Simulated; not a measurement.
An input (r2SCAN, PAW, 500 eV (spin-orbit coupling left out)):

Input:
```yaml
crystal:
  lattice:
    - [2.0925665529, 1.2081438626, 14.5499173479]
    - [-2.0925665529, 1.2081438626, 14.5499173479]
    - [0, -2.4162877252, 14.5499173479]
  atoms:
    - { symbol: Se, position: [0.9381411405, 0.9381411405, 0.9381411405] }
    - { symbol: Se, position: [0.1890626711, 0.1890626711, 0.1890626711] }
    - { symbol: As, position: [0.4395278186, 0.4395278186, 0.4395278186] }
    - { symbol: As, position: [0.6889628585, 0.6889628585, 0.6889628585] }
    - { symbol: Cd, position: [0.9983405963, 0.9983405963, 0.9983405963] }
    - { symbol: Cd, position: [0.2488644656, 0.2488644656, 0.2488644656] }
    - { symbol: Cd, position: [0.4989411588, 0.4989411588, 0.4989411588] }
    - { symbol: Cd, position: [0.7481592906, 0.7481592906, 0.7481592906] }
basis: { ecutwfc: 500, ecutrho_ratio: 4, xc_grid: 3, fft_grid_basis: typed }
kpoints: { mp_grid: { grid: [13, 13, 13] } }
hamiltonian:
  xc: r2scan
  dispersion: none
  pseudopotentials: { kind: paw }
scf: { occupations: { method: fermi_dirac, width: 0.05 }, convergence: { dr2_threshold: 0.0000000008 } }
output: { forces: true, stress: true }
checkpoint: { write: state.ck, write_every: 1000 }
```

Which symmetry and how many k-points will the program report, and about how many plane waves at Γ?

Space group R3m (ITA 160) with 6 operations, k-points 231 of 2197, and 5621 plane waves at Γ.

And the final pressure?

1.40 GPa (compression positive).

Single points use the geometry relaxed with PBEsol. Whether these cells are dynamically stable was not tested. The final runs are not spin-polarised. The cell was made from CdSe by this change: x(As) = 0.5, 8 atoms, R3m.
